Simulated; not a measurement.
Consider interstitial H in BN (P6_3mc), charge state +1. Calculation: PBE, PAW (plane waves to 420 eV).

128-site cell at the relaxed PBE lattice, the Γ point alone, smearing 0.01 eV, spin-restricted, no finite-size correction. Energies are static. The host's phase is taken as given; its stability against other phases was not computed. The charge state is imposed; whether it is stable for some Fermi level was not computed. Sites that were not tried may lie lower.

Barriers: single points on a 2×2×2 k-point mesh shifted by half a step along c at the bands' geometries.

Relaxed starting cell (atoms counted from 1):

```
CELL_PARAMETERS angstrom
     10.21835     0.00000     0.00000
     -5.10917     8.84935     0.00000
      0.00000     0.00000     8.44899
ATOMIC_POSITIONS crystal
  B  0.16691 0.08475 0.50229
  B  0.17096 0.09255 0.00991
  B  0.16715 0.33474 0.50034
  B  0.16706 0.33679 0.00199
  B  0.16679 0.58269 0.49890
  B  0.16677 0.58454 0.00035
  B  0.16792 0.83103 0.49621
  B  0.16617 0.83418 0.00116
  B  0.41656 0.08327 0.49999
  B  0.41651 0.08410 0.00094
  B  0.41629 0.33414 0.50062
  B  0.41793 0.33582 0.00155
  B  0.41672 0.58407 0.49971
  B  0.41715 0.58489 0.00011
  B  0.41700 0.83341 0.49919
  B  0.41682 0.83412 0.99960
  B  0.66633 0.08347 0.49976
  B  0.66648 0.08386 0.00007
  B  0.66586 0.33300 0.49975
  B  0.66627 0.33364 0.00019
  B  0.66497 0.58243 0.49904
  B  0.66663 0.58413 0.00029
  B  0.66602 0.83350 0.49925
  B  0.66690 0.83421 0.99967
  B  0.91626 0.08389 0.50032
  B  0.91691 0.08472 0.00137
  B  0.91624 0.33326 0.49976
  B  0.91639 0.33392 0.00028
  B  0.91548 0.58168 0.49840
  B  0.91613 0.58304 0.00019
  B  0.91292 0.83105 0.49680
  B  0.91725 0.83369 0.00185
  B  0.08285 0.16840 0.25302
  B  0.08446 0.17758 0.75135
  B  0.08301 0.41747 0.25049
  B  0.08301 0.41879 0.74990
  B  0.08286 0.66647 0.24939
  B  0.08178 0.66095 0.74821
  B  0.08339 0.91751 0.25077
  B  0.06423 0.87245 0.73057
  B  0.33439 0.16811 0.25288
  B  0.33670 0.17006 0.75039
  B  0.33347 0.41776 0.25080
  B  0.33421 0.41946 0.75022
  B  0.33341 0.66735 0.24961
  B  0.33381 0.66768 0.74929
  B  0.33357 0.91723 0.24960
  B  0.33415 0.91714 0.74806
  B  0.58326 0.16712 0.25021
  B  0.58294 0.16681 0.74993
  B  0.58328 0.41717 0.25041
  B  0.58297 0.41680 0.74991
  B  0.58326 0.66731 0.24967
  B  0.58348 0.66762 0.74928
  B  0.58336 0.91735 0.24961
  B  0.58360 0.91748 0.74943
  B  0.83298 0.16726 0.25039
  B  0.83280 0.16730 0.75002
  B  0.83277 0.41654 0.24990
  B  0.83182 0.41491 0.74963
  B  0.83275 0.66634 0.24962
  B  0.82856 0.66028 0.74794
  B  0.83311 0.91736 0.24989
  B  0.83310 0.91781 0.74771
  N  0.16630 0.08372 0.31503
  N  0.17583 0.10781 0.82404
  N  0.16678 0.33458 0.31360
  N  0.16713 0.33948 0.81313
  N  0.16661 0.58390 0.31180
  N  0.16667 0.58419 0.81204
  N  0.16658 0.83339 0.31104
  N  0.16558 0.83087 0.81055
  N  0.41649 0.08364 0.31297
  N  0.41491 0.08314 0.81260
  N  0.41663 0.33420 0.31362
  N  0.41771 0.33534 0.81288
  N  0.41677 0.58420 0.31217
  N  0.41752 0.58519 0.81216
  N  0.41665 0.83393 0.31168
  N  0.41661 0.83418 0.81160
  N  0.66647 0.08380 0.31222
  N  0.66638 0.08373 0.81218
  N  0.66627 0.33357 0.31228
  N  0.66573 0.33307 0.81224
  N  0.66637 0.58366 0.31186
  N  0.66616 0.58330 0.81200
  N  0.66675 0.83397 0.31177
  N  0.66790 0.83444 0.81162
  N  0.91636 0.08384 0.31323
  N  0.91807 0.08478 0.81279
  N  0.91637 0.33370 0.31236
  N  0.91624 0.33358 0.81230
  N  0.91627 0.58335 0.31164
  N  0.91545 0.58157 0.81141
  N  0.91617 0.83337 0.31136
  N  0.91629 0.83063 0.81016
  N  0.08348 0.17000 0.06649
  N  0.08354 0.16741 0.56431
  N  0.08314 0.41837 0.06290
  N  0.08307 0.41691 0.56224
  N  0.08295 0.66772 0.06172
  N  0.08278 0.66495 0.56085
  N  0.08469 0.91997 0.06122
  N  0.08054 0.91076 0.56054
  N  0.33528 0.16955 0.06608
  N  0.33218 0.16608 0.56396
  N  0.33376 0.41843 0.06283
  N  0.33337 0.41757 0.56286
  N  0.33337 0.66779 0.06182
  N  0.33326 0.66705 0.56180
  N  0.33278 0.91732 0.06133
  N  0.33293 0.91638 0.56138
  N  0.58293 0.16702 0.06232
  N  0.58260 0.16647 0.56244
  N  0.58382 0.41796 0.06261
  N  0.58241 0.41633 0.56237
  N  0.58377 0.66780 0.06186
  N  0.58327 0.66710 0.56183
  N  0.58342 0.91735 0.06177
  N  0.58326 0.91693 0.56186
  N  0.83321 0.16724 0.06250
  N  0.83303 0.16672 0.56254
  N  0.83294 0.41698 0.06219
  N  0.83247 0.41602 0.56193
  N  0.83380 0.66751 0.06181
  N  0.83141 0.66482 0.56097
  N  0.83408 0.91747 0.06136
  N  0.83340 0.91678 0.56160
  H  0.08681 0.00228 0.81456
```
Cell charge +1.

End state 1 differs by these moves (Å; atoms that move under 0.08 Å are left out):

```
atom  element     Δx     Δy     Δz
----  -------  -----  -----  -----
2           B   0.00  -0.08  -0.07
32          B  -0.08  -0.04   0.07
34          B   0.03  -0.09  -0.03
40          B   0.32   0.56   0.00
64          B  -0.10  -0.02   0.03
66          N   0.06  -0.21  -0.12
96          N  -0.21  -0.05   0.12
104         N   0.05   0.08   0.00
129         H  -0.45  -0.78   0.00
```

Task: What forward and backward barriers to end state 1 does PBE, PAW give?

Result: forward 0.29 eV, backward 0.29 eV; at the saddle point atom 129 has neighbours B at 1.37, 2 B at 1.94, 2 B at 1.98; 2 N at 1.28, N at 1.98 Å. The saddle point's order was not checked, and it lies on a symmetry element of the cell, where a band can be held.
